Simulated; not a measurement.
Total energies of slabs of the (111) face of ScAl3 (29.204 Å² a face), relaxed in the 1x1 cell at growing thickness on one mesh; they count from the potentials' own zero. For a series of one composition E(N) = N·e + 2γA once the faces are apart.

All values below come from PBE (plane waves to 420 eV, PAW).

```json
[
 {"slab": "8 atoms", "atoms N": "8", "E (eV)": "-7495.542"},
 {"slab": "12 atoms", "atoms N": "12", "E (eV)": "-11245.795"},
 {"slab": "16 atoms", "atoms N": "16", "E (eV)": "-14995.991"},
 {"slab": "24 atoms", "atoms N": "24", "E (eV)": "?"},
 {"slab": "28 atoms", "atoms N": "28", "E (eV)": "-26246.484"}
]
```

Fit a straight line y = a·x + b by least squares to the 4 complete rows (x: atoms N; y: E (eV)).

the means are x̄ = 16.0000000 and ȳ = -14995.95300; Σ(x − x̄)² = 224.00 and Σ(x − x̄)(y − ȳ) = -210010.292, so a = -937.54595 and b = ȳ − a·x̄ = 4.7821. The largest residual is 0.0434. The slope estimates the bulk energy an atom, and γ = b/2A = 1.31 J/m² (1 eV/Å² = 16.02 J/m²); both are rough, since the thinnest slabs don't yet follow the straight line of the thick ones.

What does the line predict for the withheld row, 24 atoms, and what did the calculation give?

the line gives -22496.321; the calculation gave -22496.323, a miss of -0.002. That is far below the largest residual of the fitted rows (0.0434), so so close a hit is partly luck.
